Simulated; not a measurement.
DFT, PBE, plane waves, the program's default PAW files, spin-polarised: FeSi (from the phase in space group 198, mp-871) (Si4Fe4), 8 atoms, spin-polarised from a ferromagnetic start (4 μB on Fe), ending non-magnetic. Basis and mesh were picked for this test and aren't claimed converged.

* **cell**: 4.40, 4.40, 4.40 Å; 90, 90, 90°
* **task**: single point
* **k mesh**: 6×6×6
* **hamiltonian.xc**: pbe
* **kind of files**: paw
* **scf.occupations.method**: fermi_dirac
* **scf.occupations.width**: 0.05 eV
* **output.forces**: true
* **magnetization.spin_polarized**: true
* **binding of workers (--pin)**: off
* **k-point pools (--kpoint-pools)**: 1
* **memory maximum (--max-ram)**: 8GiB
* **accuracy**: medium (default)
* **basis.precision**: auto (default)
* **basis.xc_grid**: 2 (default)
* **scf.eigensolver.kind**: auto (default)
* **scf.mixing.algorithm**: auto (default)
* **scf.mixing.preconditioner**: auto (default)
* **scf.convergence.dr2_threshold**: 1e-07 (default)
* **scf.lower_state_search**: light (default)
* **k-points after symmetry (for each spin)**: 24
* **bands at the start**: 58
* **electrons**: 80
* **plane waves at Γ**: 1743
* **cutoff (eV)**: 420
* **FFT grid**: 30×30×30
* **symmetry operations**: 12

One run each. The counts of a restarted run leave out the earlier run.

All on 4 threads. Base settings, kept where nothing else is said: earlier_run = none (default) (scf.initial_density.chi_scale, scf.initial_density.normalization, checkpoint.read, checkpoint.density_extrapolation, kpoints.initial_grid not set). The settings tried:
- checkpoint.read = first.ck, earlier_run = first_atom_moved_ang=0 orbitals_saved=false kpoints.mp_grid.grid=3×3×3
- checkpoint.read = first.ck, earlier_run = first_atom_moved_ang=0 orbitals_saved=false scf.convergence.dr2_threshold=0.001
- checkpoint.read = first.ck, earlier_run = first_atom_moved_ang=0.03 orbitals_saved=true, checkpoint.density_extrapolation = none
- scf.initial_density.chi_scale = 0, scf.initial_density.normalization = cell
- the base settings
- checkpoint.read = first.ck, earlier_run = first_atom_moved_ang=0.3 orbitals_saved=false
- checkpoint.read = first.ck, earlier_run = first_atom_moved_ang=0 orbitals_saved=true scf.convergence.dr2_threshold=0.001
- checkpoint.read = first.ck, earlier_run = first_atom_moved_ang=0 orbitals_saved=false hamiltonian.xc=lda
- scf.initial_density.chi_scale = 0.1
- kpoints.initial_grid = auto
- checkpoint.read = first.ck, earlier_run = first_atom_moved_ang=0.03 orbitals_saved=false
- checkpoint.read = first.ck, earlier_run = first_atom_moved_ang=0.1 orbitals_saved=false
- checkpoint.read = first.ck, earlier_run = first_atom_moved_ang=0.1 orbitals_saved=false, checkpoint.density_extrapolation = follow_atoms
- checkpoint.read = first.ck, earlier_run = first_atom_moved_ang=0.1 orbitals_saved=false, checkpoint.density_extrapolation = none

### Question
Which settings need the fewest SCF iterations, which the most, and do any fail to converge?

### Answer
Fewest SCF iterations, with those close behind: checkpoint.read = first.ck, earlier_run = first_atom_moved_ang=0 orbitals_saved=true scf.convergence.dr2_threshold=0.001 (2); checkpoint.read = first.ck, earlier_run = first_atom_moved_ang=0 orbitals_saved=false scf.convergence.dr2_threshold=0.001 (3); checkpoint.read = first.ck, earlier_run = first_atom_moved_ang=0.03 orbitals_saved=false (5). Most among those that reach the base run's result: kpoints.initial_grid = auto (31). All converged. In the base run the program took: scf.mixing.algorithm MSR1, scf.eigensolver.kind band_cg, --slots 4.

```tsv
setting	SCF iterations	applications of H to a band	end
checkpoint.read = first.ck, earlier_run = first_atom_moved_ang=0 orbitals_saved=true scf.convergence.dr2_threshold=0.001	2	15082	converged
checkpoint.read = first.ck, earlier_run = first_atom_moved_ang=0 orbitals_saved=false scf.convergence.dr2_threshold=0.001	3	33351	converged
checkpoint.read = first.ck, earlier_run = first_atom_moved_ang=0.03 orbitals_saved=false	5	122205	converged
checkpoint.read = first.ck, earlier_run = first_atom_moved_ang=0.1 orbitals_saved=false	6	38421	converged
checkpoint.read = first.ck, earlier_run = first_atom_moved_ang=0.03 orbitals_saved=true, checkpoint.density_extrapolation = none	6	39998	converged
checkpoint.read = first.ck, earlier_run = first_atom_moved_ang=0 orbitals_saved=false kpoints.mp_grid.grid=3×3×3	6	43323	converged
checkpoint.read = first.ck, earlier_run = first_atom_moved_ang=0.3 orbitals_saved=false	7	43862	converged
checkpoint.read = first.ck, earlier_run = first_atom_moved_ang=0.1 orbitals_saved=false, checkpoint.density_extrapolation = none	7	49121	converged
checkpoint.read = first.ck, earlier_run = first_atom_moved_ang=0 orbitals_saved=false hamiltonian.xc=lda	7	43386	converged
the base settings	17	91073	converged
scf.initial_density.chi_scale = 0.1	17	91073	converged
scf.initial_density.chi_scale = 0, scf.initial_density.normalization = cell	17	91073	converged
checkpoint.read = first.ck, earlier_run = first_atom_moved_ang=0.1 orbitals_saved=false, checkpoint.density_extrapolation = follow_atoms	17	97848	converged
kpoints.initial_grid = auto	31	104132	converged
```

Keys are those of the program.
